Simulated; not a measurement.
A computed series for GaSe: response to strain

The reference is GaSe in the beta-GaS type structure (space group P6_3/mmc, No. 194; a = 3.7690 Å, c = 15.9597 Å; layered, stacked along the Cartesian z axis). Axes: x lies along a and z along c of the hexagonal cell.

Strains are applied to the cell and any free atomic positions relax; under biaxial strain the out-of-plane vector relaxes too.

Level of theory: PBE-D3(BJ)/PAW, spin-orbit coupling left out.

```tsv
variant	volume per atom	gap character	band gap
base	24.54 Å³	direct at Γ	0.87 eV
biaxial strain −2.13 %, plane normal [001], relaxed out of plane	23.76 Å³	indirect, Γ → M	1.22 eV
biaxial strain −2.04 %, plane normal [001], relaxed out of plane	23.80 Å³	indirect, Γ → M	1.21 eV
isotropic strain +1.96 %	26.01 Å³	direct at Γ	0.62 eV
isotropic strain +2.81 %	26.67 Å³	direct at Γ	0.53 eV
uniaxial strain ε_xx = −5.60 %	23.17 Å³	indirect, Γ → S	1.06 eV
uniaxial strain ε_xx = −1.60 %	24.15 Å³	direct at Γ	?
```

**Question.** What belongs in the blanks?

**Answer.** 
- uniaxial strain ε_xx = −1.60 %, band gap: 1.03 eV

Whether these cells are dynamically stable was not tested. Labels are those of the standard path for the cell's own space group.
